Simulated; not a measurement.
TeO2 (P2₁2₁2₁, No. 19) was calculated with PBEsol (plane waves, PAW).

Settings: plane-wave cutoff 500 eV, 10×8×6 k mesh (along the axes of the cell as run), gaussian smearing 0.02 eV, scalar-relativistic PAW data made under PBE.

Cell (relaxed at this level):

```yaml
crystal:
  lattice:
    - [4.29360, 0.00000, 0.00000]
    - [0.00000, 4.94030, 0.00000]
    - [0.00000, 0.00000, 8.56241]
  atoms:
    - { symbol: Te, position: [0.36264, 0.02804, 0.60156] }
    - { symbol: Te, position: [0.13736, 0.97196, 0.10156] }
    - { symbol: Te, position: [0.86264, 0.47196, 0.39844] }
    - { symbol: Te, position: [0.63736, 0.52804, 0.89844] }
    - { symbol: O, position: [0.77825, 0.14048, 0.54008] }
    - { symbol: O, position: [0.72175, 0.85952, 0.04008] }
    - { symbol: O, position: [0.27825, 0.35952, 0.45992] }
    - { symbol: O, position: [0.22175, 0.64048, 0.95992] }
    - { symbol: O, position: [0.18095, 0.77108, 0.28542] }
    - { symbol: O, position: [0.31905, 0.22892, 0.78542] }
    - { symbol: O, position: [0.68095, 0.72892, 0.71458] }
    - { symbol: O, position: [0.81905, 0.27108, 0.21458] }
```

Task: Give the computed band gap.

Result: 
- band gap = 2.95 eV (on the SCF k mesh)

Spin–orbit coupling is not included.

Computed values are for the static lattice.

The program is a quantum-chemistry and plane-wave code.
